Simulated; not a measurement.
Consider NaI in the rock salt structure (space group Fm-3m, No. 225).

```
NaI
1.0
    0.00000     3.26405     3.26405
    3.26405     0.00000     3.26405
    3.26405     3.26405     0.00000
Na I
1 1
Cartesian
  0.00000   0.00000   0.00000
  3.26405   3.26405   3.26405
```

Cartesian axes are those of the cell as printed.

All numbers come from PBE, scalar-relativistic without spin-orbit coupling.

For the base:

| Quantity | Value |
|---|---|
| Valley order | Γ 3.58 eV; X along ⟨100⟩ 4.48 eV |
| Valence-band top at Γ | 0.00, 0.00, 0.00 eV |

The change: tensor shear ε_xy = +0.86 % (engineering shear γ = 0.0172); the atoms relax in the strained cell.

Predict the new valley order, stress and valence-band top at Γ.

The valley order (the lowest conduction-band minima on the path, energy above the VBM, named in the base's zone) changes from Γ 3.58 eV; X along ⟨100⟩ 4.48 eV to Γ 3.54 eV; X along [001] 4.44 eV; X along [100] 4.44 eV; L along [1-11] 5.03 eV; the stress (xx, yy, zz, yz, xz, xy; compression positive) amounts to (0.01, 0.01, 0.01, 0.00, 0.00, -0.12) GPa; the valence-band top at Γ (three highest levels, from the VBM) changes from 0.00, 0.00, 0.00 eV to 0.00, -0.04, -0.07 eV.

Spin-orbit coupling, missing from the scalar runs, can matter with I. The levels and masses belong to the bands next to the band gap. Stability against distortions was not tested.
